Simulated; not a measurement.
Defect migration in TiO2 (Pbca): O vacancy, charge state +2. Level of theory: PBE, PAW (plane waves to 420 eV).

96-site cell at the relaxed PBE lattice, the Γ point alone, smearing 0.01 eV, spin-restricted, no finite-size correction. No zero-point or tunnelling terms. The charge state is imposed; whether it is stable for some Fermi level was not computed. Forms of the defect that were not tried may lie lower.

Barriers: single points on a 2×2×2 k-point mesh shifted by half a step at the bands' geometries.

Relaxed starting cell (atoms counted from 1):

```yaml
crystal:
  lattice:
    - [10.33969, 0.00000, 0.00000]
    - [0.00000, 9.25793, 0.00000]
    - [0.00000, 0.00000, 11.00846]
  atoms:
    - { symbol: Ti, position: [0.05919, 0.38055, 0.20185] }
    - { symbol: Ti, position: [0.07219, 0.36603, 0.70327] }
    - { symbol: Ti, position: [0.56984, 0.37293, 0.19849] }
    - { symbol: Ti, position: [0.56859, 0.37090, 0.70461] }
    - { symbol: Ti, position: [0.43195, 0.62646, 0.29393] }
    - { symbol: Ti, position: [0.42926, 0.61851, 0.80452] }
    - { symbol: Ti, position: [0.93106, 0.63599, 0.29525] }
    - { symbol: Ti, position: [0.93889, 0.62400, 0.79788] }
    - { symbol: Ti, position: [0.18223, 0.62645, 0.45502] }
    - { symbol: Ti, position: [0.18096, 0.63198, 0.95643] }
    - { symbol: Ti, position: [0.68039, 0.62899, 0.45323] }
    - { symbol: Ti, position: [0.68230, 0.63044, 0.95782] }
    - { symbol: Ti, position: [0.31755, 0.36606, 0.04210] }
    - { symbol: Ti, position: [0.32103, 0.36924, 0.54433] }
    - { symbol: Ti, position: [0.81781, 0.36653, 0.04232] }
    - { symbol: Ti, position: [0.82418, 0.38002, 0.54802] }
    - { symbol: Ti, position: [0.30488, 0.14245, 0.28278] }
    - { symbol: Ti, position: [0.31905, 0.12536, 0.79360] }
    - { symbol: Ti, position: [0.82450, 0.12930, 0.29069] }
    - { symbol: Ti, position: [0.81689, 0.13328, 0.79306] }
    - { symbol: Ti, position: [0.18546, 0.86767, 0.20569] }
    - { symbol: Ti, position: [0.17927, 0.86780, 0.70557] }
    - { symbol: Ti, position: [0.68065, 0.87246, 0.20419] }
    - { symbol: Ti, position: [0.69600, 0.86411, 0.71043] }
    - { symbol: Ti, position: [0.43254, 0.87131, 0.04661] }
    - { symbol: Ti, position: [0.43943, 0.84449, 0.56945] }
    - { symbol: Ti, position: [0.93208, 0.87313, 0.04468] }
    - { symbol: Ti, position: [0.93237, 0.87008, 0.54230] }
    - { symbol: Ti, position: [0.06914, 0.12799, 0.45581] }
    - { symbol: Ti, position: [0.06808, 0.12655, 0.95346] }
    - { symbol: Ti, position: [0.58122, 0.14968, 0.44526] }
    - { symbol: Ti, position: [0.56743, 0.12596, 0.95126] }
    - { symbol: O, position: [0.22656, 0.27001, 0.18642] }
    - { symbol: O, position: [0.23308, 0.26731, 0.69316] }
    - { symbol: O, position: [0.73104, 0.26843, 0.19396] }
    - { symbol: O, position: [0.73233, 0.27011, 0.69309] }
    - { symbol: O, position: [0.26921, 0.72840, 0.30404] }
    - { symbol: O, position: [0.26961, 0.72869, 0.80421] }
    - { symbol: O, position: [0.76772, 0.73101, 0.30428] }
    - { symbol: O, position: [0.77142, 0.73162, 0.80839] }
    - { symbol: O, position: [0.01747, 0.72951, 0.44451] }
    - { symbol: O, position: [0.01972, 0.72861, 0.94606] }
    - { symbol: O, position: [0.51457, 0.72624, 0.44395] }
    - { symbol: O, position: [0.51892, 0.72855, 0.94607] }
    - { symbol: O, position: [0.47970, 0.26603, 0.05535] }
    - { symbol: O, position: [0.48595, 0.27587, 0.55263] }
    - { symbol: O, position: [0.97901, 0.27060, 0.05087] }
    - { symbol: O, position: [0.98605, 0.27165, 0.55293] }
    - { symbol: O, position: [0.47654, 0.21488, 0.31138] }
    - { symbol: O, position: [0.48122, 0.22935, 0.80304] }
    - { symbol: O, position: [0.98503, 0.23011, 0.30215] }
    - { symbol: O, position: [0.98138, 0.22864, 0.80141] }
    - { symbol: O, position: [0.01962, 0.77115, 0.19577] }
    - { symbol: O, position: [0.01642, 0.76843, 0.69514] }
    - { symbol: O, position: [0.51932, 0.76804, 0.19529] }
    - { symbol: O, position: [0.52450, 0.76650, 0.69768] }
    - { symbol: O, position: [0.26908, 0.77020, 0.05490] }
    - { symbol: O, position: [0.26677, 0.76895, 0.55274] }
    - { symbol: O, position: [0.76915, 0.76867, 0.05529] }
    - { symbol: O, position: [0.76450, 0.77490, 0.55312] }
    - { symbol: O, position: [0.24101, 0.21989, 0.44430] }
    - { symbol: O, position: [0.23147, 0.22970, 0.94227] }
    - { symbol: O, position: [0.74006, 0.23354, 0.44459] }
    - { symbol: O, position: [0.73073, 0.22859, 0.94255] }
    - { symbol: O, position: [0.40793, 0.00914, 0.92519] }
    - { symbol: O, position: [0.91132, 0.01096, 0.42345] }
    - { symbol: O, position: [0.90830, 0.00963, 0.92475] }
    - { symbol: O, position: [0.09229, 0.98999, 0.07308] }
    - { symbol: O, position: [0.09020, 0.98829, 0.57399] }
    - { symbol: O, position: [0.59292, 0.98790, 0.07143] }
    - { symbol: O, position: [0.55607, 0.99217, 0.54388] }
    - { symbol: O, position: [0.34448, 0.98736, 0.17868] }
    - { symbol: O, position: [0.33971, 0.98570, 0.67411] }
    - { symbol: O, position: [0.84364, 0.98888, 0.17387] }
    - { symbol: O, position: [0.83974, 0.98950, 0.67348] }
    - { symbol: O, position: [0.16406, 0.01008, 0.32510] }
    - { symbol: O, position: [0.15791, 0.00907, 0.82318] }
    - { symbol: O, position: [0.66001, 0.01393, 0.32084] }
    - { symbol: O, position: [0.65638, 0.01108, 0.81905] }
    - { symbol: O, position: [0.15868, 0.48999, 0.07254] }
    - { symbol: O, position: [0.15942, 0.48750, 0.57319] }
    - { symbol: O, position: [0.65529, 0.48771, 0.07490] }
    - { symbol: O, position: [0.66074, 0.49243, 0.57402] }
    - { symbol: O, position: [0.34045, 0.50761, 0.42475] }
    - { symbol: O, position: [0.34285, 0.50867, 0.92588] }
    - { symbol: O, position: [0.84285, 0.51405, 0.42655] }
    - { symbol: O, position: [0.84013, 0.51000, 0.92615] }
    - { symbol: O, position: [0.09129, 0.51174, 0.32225] }
    - { symbol: O, position: [0.09318, 0.50946, 0.82323] }
    - { symbol: O, position: [0.59138, 0.50554, 0.32338] }
    - { symbol: O, position: [0.59324, 0.50963, 0.82427] }
    - { symbol: O, position: [0.40713, 0.48464, 0.17663] }
    - { symbol: O, position: [0.40875, 0.48946, 0.67684] }
    - { symbol: O, position: [0.90593, 0.49079, 0.17574] }
    - { symbol: O, position: [0.90968, 0.48887, 0.67656] }
```
Cell charge +2.

End state 1 differs by these moves (Å; atoms that move under 0.08 Å are left out):

```
atom  element     Δx     Δy     Δz
----  -------  -----  -----  -----
3          Ti   0.02   0.07  -0.05
6          Ti   0.02   0.07  -0.05
9          Ti  -0.06  -0.07  -0.05
16         Ti  -0.06  -0.07  -0.05
17         Ti   0.00  -0.07   0.05
24         Ti   0.00  -0.07   0.05
26         Ti  -0.21   0.04  -0.18
31         Ti  -0.21   0.04  -0.18
49          O   0.00   0.16  -0.12
56          O   0.00   0.16  -0.12
71          O  -1.15   0.13  -0.99
```

What is the computed forward and backward barriers to end state 1 (PBE, PAW)?

forward 0.084 eV, backward 0.084 eV; at the saddle point atom 71 has neighbours 2 Ti at 1.80 Å. The saddle point's order was not checked, and it lies on a symmetry element of the cell, where a band can be held.
